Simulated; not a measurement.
System: HfS₃ (P2₁/m, No. 11, 8 atoms in the cell). Method: PBE0 (PAW).

Settings: plane-wave cutoff 460 eV, 4×6×4 k mesh (along the axes of the cell as run), Fermi–Dirac smearing 0.01 eV, scalar-relativistic PAW data made under PBE.

Cell (relaxed with PBEsol):

```cif
data_Hf2S6
_chemical_formula_sum 'Hf2 S6'
_space_group_name_H-M_alt 'P 1'
_space_group_IT_number 1
_cell_length_a 5.03855
_cell_length_b 3.56742
_cell_length_c 9.08217
_cell_angle_alpha 90.000
_cell_angle_beta 97.143
_cell_angle_gamma 90.000
loop_
_space_group_symop_operation_xyz
  'x, y, z'
loop_
_atom_site_label
_atom_site_type_symbol
_atom_site_fract_x
_atom_site_fract_y
_atom_site_fract_z
_atom_site_occupancy
Hf1 Hf 0.28417 0.75000 0.65259 1
Hf2 Hf 0.71583 0.25000 0.34741 1
S1 S 0.88511 0.75000 0.17661 1
S2 S 0.11489 0.25000 0.82339 1
S3 S 0.23805 0.25000 0.44668 1
S4 S 0.76195 0.75000 0.55332 1
S5 S 0.53007 0.25000 0.82370 1
S6 S 0.46993 0.75000 0.17630 1
```

Problem. Give the computed band gap, smallest direct gap on the k points sampled and Γ–Γ gap.

Solution. 
band gap: 2.58 eV
smallest direct gap on the k points sampled: 2.72 eV
Γ–Γ gap: 2.74 eV

Note: cell and atoms aren't relaxed at this level (largest force component 0.42 eV/Å, pressure 2.3 GPa); the cell has widely spaced layers and the level no dispersion term, so their spacing and the moduli can rest on weak binding.

Spin–orbit coupling is not included.
